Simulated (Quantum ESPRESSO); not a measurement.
A self-consistent single point of GeO2 (P4_2/mnm, 6 atoms in the cell) with Quantum ESPRESSO.

Method of the run: PBE, GBRV 1.5 ultrasoft (PBE) pseudopotentials (plane waves; Quantum ESPRESSO).

The change in words: lattice scaled by 0.98. Reference geometry:
```
CELL_PARAMETERS angstrom
      4.38948     0.00000     0.00000
      0.00000     4.38948     0.00000
      0.00000     0.00000     2.86155
ATOMIC_POSITIONS crystal
  Ge 0.50000 0.50000 0.50000
  Ge 0.00000 0.00000 0.00000
  O  0.69423 0.69423 0.00000
  O  0.30577 0.30577 0.00000
  O  0.80577 0.19423 0.50000
  O  0.19423 0.80577 0.50000
```

Reference input (self-consistent single point, DFT, PBE, plane waves, GBRV 1.5 ultrasoft (PBE) pseudopotentials): ecutwfc = 50 Ry; ecutrho = 250 Ry; occupations = smearing; smearing = fd; degauss = 0.0036749 Ry; potentials = {Ge: ge_pbe_v1.4.uspp.F.UPF, O: o_pbe_v1.2.uspp.F.UPF}; K_POINTS = automatic 7 7 10 0 0 0; conv_thr = 1e-10 Ry. This run's input differs from it in these lines:

```diff
@@ -34,5 +34,5 @@
 CELL_PARAMETERS {angstrom}
-   4.3894750000     0.0000000000     0.0000000000
-   0.0000000000     4.3894750000     0.0000000000
-   0.0000000000     0.0000000000     2.8615520000
+   4.3016860000     0.0000000000     0.0000000000
+   0.0000000000     4.3016860000     0.0000000000
+   0.0000000000     0.0000000000     2.8043210000
```

Output (repeated stretches shortened):

```
     Self-consistent Calculation

     iteration #  1     ecut=    50.00 Ry     beta= 0.70

     total energy              =    -556.00658949 Ry
     estimated scf accuracy    <       1.33354632 Ry

     iteration #  2     ecut=    50.00 Ry     beta= 0.70

     total energy              =    -556.41883962 Ry
     estimated scf accuracy    <       0.83476388 Ry

     iteration #  3     ecut=    50.00 Ry     beta= 0.70

     total energy              =    -556.57009919 Ry
     estimated scf accuracy    <       0.00474905 Ry

   [... 5 blocks of this kind left out ...]

     iteration #  9     ecut=    50.00 Ry     beta= 0.70

     total energy              =    -556.57201597 Ry
     estimated scf accuracy    <          5.0E-10 Ry

     iteration # 10     ecut=    50.00 Ry     beta= 0.70
     End of self-consistent calculation

     the Fermi energy is    13.2005 ev

!    total energy              =    -556.57201597 Ry
     estimated scf accuracy    <          3.1E-11 Ry
     smearing contrib. (-TS)   =      -0.00000000 Ry
     internal energy E=F+TS    =    -556.57201597 Ry

     convergence has been achieved in  10 iterations

     Forces acting on atoms (cartesian axes, Ry/au):

     atom    1 type  1   force =     0.00000000    0.00000000   -0.00000000
     atom    2 type  1   force =     0.00000000    0.00000000    0.00000000
     atom    3 type  2   force =     0.01333066    0.01333066    0.00000000
     atom    4 type  2   force =    -0.01333066   -0.01333066   -0.00000000
     atom    5 type  2   force =    -0.01333066    0.01333066    0.00000000
     atom    6 type  2   force =     0.01333066   -0.01333066    0.00000000

     Total force =     0.037705     Total SCF correction =     0.000002

          total   stress  (Ry/bohr**3)                   (kbar)     P=      346.00
   0.00217435   0.00000000   0.00000000          319.86        0.00        0.00
   0.00000000   0.00217435   0.00000000            0.00      319.86        0.00
   0.00000000   0.00000000   0.00270753            0.00        0.00      398.29

   JOB DONE.
```

The run converged in 10 iterations. Against the reference run the free energy rises by 82.1 meV/atom, the pressure goes from 14.31 to 34.60 GPa, the largest force goes from 0.121 to 0.485 eV/Å and the gap on the mesh goes from 2.003 to 2.930 eV.

The starting cell comes from a database of computed structures (which also holds hypothetical and non-ambient phases and stackings), without a prior relaxation at this level. Its lattice was rescaled by a random factor within 2.5 % of one. For this run, on top of that: lattice scaled by 0.98. With a pressure of about 35 GPa the cell is away from its equilibrium volume at this level.

Cost on one core of a shared machine: roughly 40 s.
